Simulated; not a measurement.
Al (fcc), Σ5 (210) [001] symmetric tilt. One Fe atom replaces one Al atom in a bicrystal of 40 atoms (one solute to 37 Å² of one boundary, a high coverage); atoms relaxed, cell held. Energies count from the site farthest from both boundaries, which lies only 4.8 Å away; negative means that the solute is drawn to the site. The cell is neutral. k-points: Γ-centred 4×8×2 mesh; occupations: Fermi-Dirac, 0.10 eV; spin-polarised, moments started parallel. Spin-orbit coupling is left out.

Sites tried, by distance from the nearest boundary plane (Å): 0.00, 0.00, 1.29, 1.97.

Problem. Does Fe segregate by PBE run with an electronic-structure code, and with what energy at each site?

Solution. 0.00 Å: 0.58 eV; 0.00 Å: 0.58 eV; 1.29 Å: -0.72 eV; 1.97 Å: -0.08 eV. The most favoured site tried binds it by 0.72 eV.
